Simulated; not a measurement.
Effect of Pb → Te on CsPbCl3

Start from CsPbCl₃ (space group Amm2, No. 38; a = 5.754 Å, b = 11.130 Å, c = 11.130 Å; a cell from a computed database, its experimental status unchecked).

Now apply this change: every Pb is replaced by Te, then cell and atoms are relaxed.

Method: r2SCAN (PAW; 500 eV plane waves; no SOC), earlier PAW set. Γ-centred 9×9×9 mesh, Fermi–Dirac width 0.05 eV, for the changed cell.

```json
{
 "volume_per_atom": "34.18 Å³ (base 35.64 Å³)",
 "density": "3.56 g/cm³ (base 4.16 g/cm³)",
 "shortest_interatomic_distance": "2.760 Å (base 2.859 Å)",
 "band_gap": "zero (base 2.67 eV)"
}
```

Final structure:

```xyz
5
Lattice="5.5199 0.0000 0.0000 0.0000 5.5199 0.0000 0.0000 0.0000 5.6089" Properties=species:S:1:pos:R:3 pbc="T T T"
Cs     2.7599     2.7599     2.8045
Te     0.0000     0.0000     0.0000
Cl     2.7599     0.0000     0.0000
Cl     0.0000     0.0000     2.8045
Cl     0.0000     2.7599     0.0000
```

With Pb present, leaving out spin-orbit coupling can change the band edges. Whether these cells are dynamically stable was not tested. As relaxed here, CsTeCl3 is a hypothetical phase, not in the database extracts checked. The final runs are not spin-polarised. On relaxing, CsTeCl3 lost the parent's octahedral tilts and rose to P4/mmm; it is still a perovskite with corner-sharing octahedra. This is not the structure that CsPbCl3 has at room temperature and ambient pressure.
